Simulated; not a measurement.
Consider CoSi (space group P2_13, No. 198; a = 4.4307 Å; non-magnetic). Axes: x, y, z lie along the cube axes.

(Cell as relaxed with PBE.)

Levels (PAW): PBE (420 eV, scalar-relativistic without spin-orbit coupling); r2SCAN (500 eV, without spin-orbit coupling).

Each level relaxes its own structure.

| base | PBE | r2SCAN |
|---|---|---|
| volume per atom | 10.87 Å³ | 10.53 Å³ |
| lattice parameter a | 8.373 bohr | 8.283 bohr |
| band gap | zero | zero |

Perturbation: strain tensor (xx, yy, zz, yz, xz, xy) = (+0.34, +0.21, +0.57, +0.40, −0.21, +1.21) %, atoms relaxed at fixed cell.

| quantity | PBE | r2SCAN |
|---|---|---|
| energy relative to the base (free energy F) | +3.6 meV/atom | +3.9 meV/atom |
| shortest interatomic distance | 4.348 bohr | 4.305 bohr |
| pressure (mean of the normal stresses, compression positive) | -2.3 GPa | -2.6 GPa |

PBE's energy relative to the base lies 0.3 meV/atom below r2SCAN's; PBE's shortest interatomic distance lies 0.043 bohr above r2SCAN's (1.0 %); PBE's pressure lies 0.3 GPa above r2SCAN's. Neither level is exact; r2SCAN is the comparison here, not a measurement.

Stability against distortions was not tested. Seeded moments were not kept for the base. The final runs are not spin-polarised. CoSi is a semimetal at both levels: its filled and empty bands overlap.
